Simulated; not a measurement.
# MgTe under a change: holes 1.0×10^21 cm⁻³

The parent structure is MgTe in the wurtzite structure (space group P6_3mc, No. 186; a = 4.576 Å, c = 7.457 Å).

Modification: 0.135 holes added to each cell, a density of 1.0×10^21 cm⁻³, with a uniform compensating background at fixed cell and a 300 K Fermi–Dirac width.

Method: r2SCAN (PAW; 500 eV plane waves; no spin-orbit coupling). k-mesh 15×15×8 (Γ-centred); smearing 0.0259 eV (Fermi–Dirac).

The gap between the host's bands increases by 0.04 eV to 3.20 eV and the gap character stays direct at Γ. The Fermi level relative to the doped band's edge (positive inside the band; to 0.05 eV) comes out as +0.10 eV.

Final structure:

```xyz
4
Lattice="4.5763 0.0000 0.0000 -2.2881 3.9632 0.0000 0.0000 0.0000 7.4567" Properties=species:S:1:pos:R:3 pbc="T T T"
Mg     0.0000     2.6421     7.4527
Mg     2.2881     1.3211     3.7243
Te     0.0000     2.6421     2.7988
Te     2.2881     1.3211     6.5271
```
Cell charge +0.135239.

Charged cell with a jellium background: band edges are those of the host's band count, energies are not comparable with the neutral cell, and many-body gap narrowing is missing. With Te present, leaving out spin-orbit coupling can change the band edges. No phonon test of stability was made.
